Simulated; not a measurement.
Consider the following.

End structure of CH3 on the 1x1 (10-10) surface of wurtzite GaN (cut with top plane Ga + N), one in a 2x1 cell, started at the site 'top N':

```yaml
crystal:
  lattice:
    - [6.43695, 0.00000, 0.00000]
    - [0.00000, 5.24310, 0.00000]
    - [0.00000, 0.00000, 28.50000]
  atoms:
    - { symbol: Ga, position: [0.25000, 0.02811, 0.34683] }
    - { symbol: Ga, position: [0.75000, 0.02811, 0.34683] }
    - { symbol: N, position: [0.25000, 0.37330, 0.33765] }
    - { symbol: N, position: [0.75000, 0.37330, 0.33765] }
    - { symbol: Ga, position: [0.00000, 0.49269, 0.36591] }
    - { symbol: Ga, position: [0.50000, 0.49269, 0.36591] }
    - { symbol: N, position: [0.00000, 0.86834, 0.36879] }
    - { symbol: N, position: [0.50000, 0.86834, 0.36879] }
    - { symbol: Ga, position: [0.00000, 0.00004, 0.43656] }
    - { symbol: Ga, position: [0.50000, 0.00004, 0.43656] }
    - { symbol: N, position: [0.00000, 0.37432, 0.43473] }
    - { symbol: N, position: [0.50000, 0.37432, 0.43473] }
    - { symbol: Ga, position: [0.25000, 0.49484, 0.46645] }
    - { symbol: Ga, position: [0.75000, 0.49484, 0.46645] }
    - { symbol: N, position: [0.25000, 0.87236, 0.46737] }
    - { symbol: N, position: [0.75000, 0.87236, 0.46737] }
    - { symbol: Ga, position: [0.25000, 0.99645, 0.53303] }
    - { symbol: Ga, position: [0.75003, 0.99592, 0.53346] }
    - { symbol: N, position: [0.25001, 0.37264, 0.53233] }
    - { symbol: N, position: [0.75002, 0.37309, 0.53257] }
    - { symbol: Ga, position: [0.00188, 0.49763, 0.56400] }
    - { symbol: Ga, position: [0.49815, 0.49763, 0.56399] }
    - { symbol: N, position: [0.00215, 0.87360, 0.56576] }
    - { symbol: N, position: [0.49788, 0.87360, 0.56575] }
    - { symbol: Ga, position: [0.99478, 0.99592, 0.63236] }
    - { symbol: Ga, position: [0.50524, 0.99592, 0.63233] }
    - { symbol: N, position: [0.00101, 0.37078, 0.63041] }
    - { symbol: N, position: [0.49903, 0.37078, 0.63041] }
    - { symbol: Ga, position: [0.25003, 0.49506, 0.66461] }
    - { symbol: Ga, position: [0.75002, 0.52581, 0.65249] }
    - { symbol: N, position: [0.25004, 0.87664, 0.66473] }
    - { symbol: N, position: [0.74998, 0.87268, 0.66284] }
    - { symbol: C, position: [0.25024, 0.94401, 0.71575] }
    - { symbol: H, position: [0.38975, 0.86966, 0.73337] }
    - { symbol: H, position: [0.24955, 0.15409, 0.72091] }
    - { symbol: H, position: [0.11165, 0.86809, 0.73352] }
```

Set-up: 36 atoms, 9.3 Å thick at the start under the adsorbate (thin: gaps and levels are the slab's own); mesh 3x4x1; 0.01 eV smearing; dipole correction on; single point; no symmetry held, on the structure that PBE left; spin-polarised, ending with about 0.9 μB a cell, a value that depends on the mesh; orders that need a larger cell were not tried, no spin-orbit, no U, no dispersion correction. The slab shows no gap over 0.04 eV on its mesh. The program's check for a lower electronic state was not made. At the end it is bonded to N. In PBE it is, or lies within 0.03 eV of, the lowest of the starts that converged; the order may differ at this level.

A negative adsorption energy means that the adsorbate is more stable on the surface than in its reference.

Question: Estimate the adsorption energy against CH4(g) − ½ H2(g) at the same level that r2SCAN, at the PBE geometry and the start's symmetry returns for this input.

Answer: 0.79 eV

Question: Predict the change of the step from the bottom to the top vacuum level, against the clean slab from r2SCAN, at the PBE geometry and the start's symmetry.

Answer: -0.57 eV
